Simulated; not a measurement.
## A computed series for Ir: response to strain

Consider Ir in the fcc (Cu type) structure (space group Fm-3m, No. 225; a = 3.872 Å; relaxed with 0.1 eV smearing). Axes: x, y, z lie along the cube axes.

Strains are applied to the cell and any free atomic positions relax; under biaxial strain the out-of-plane vector relaxes too; under stress the whole cell relaxes.

Calculations: PBE/PAW, no spin-orbit coupling.

Notes on the quantities. energy relative to the base: free energy F; pressure: mean of the normal stresses, compression positive.

```tsv
case	energy relative to the base	pressure	shortest interatomic distance
base	0 meV/atom	0.0 GPa	2.738 Å
biaxial strain −3.74 %, plane normal [001], relaxed out of plane	+90 meV/atom	19.0 GPa	2.635 Å
biaxial strain −3.50 %, plane normal [110], relaxed out of plane	+89 meV/atom	19.4 GPa	2.642 Å
isotropic strain +3.37 %	+140 meV/atom	-26.6 GPa	2.830 Å
uniaxial strain ε_xx = −4.46 %	+58 meV/atom	18.2 GPa	2.677 Å
uniaxial strain ε_xx = −2.89 %	+23 meV/atom	11.1 GPa	2.698 Å
uniaxial strain ε_xx = +5.96 %	+82 meV/atom	-16.6 GPa	2.738 Å
uniaxial strain ε_zz = +3.14 %	+24 meV/atom	-9.7 GPa	2.738 Å
uniaxial strain ε_zz = +3.58 %	+31 meV/atom	-10.9 GPa	2.738 Å
uniaxial stress, 8 GPa tension along x	+6.6 meV/atom	–	2.724 Å
```

Beyond what the load breaks, stability against distortions was not tested. The final runs are not spin-polarised.
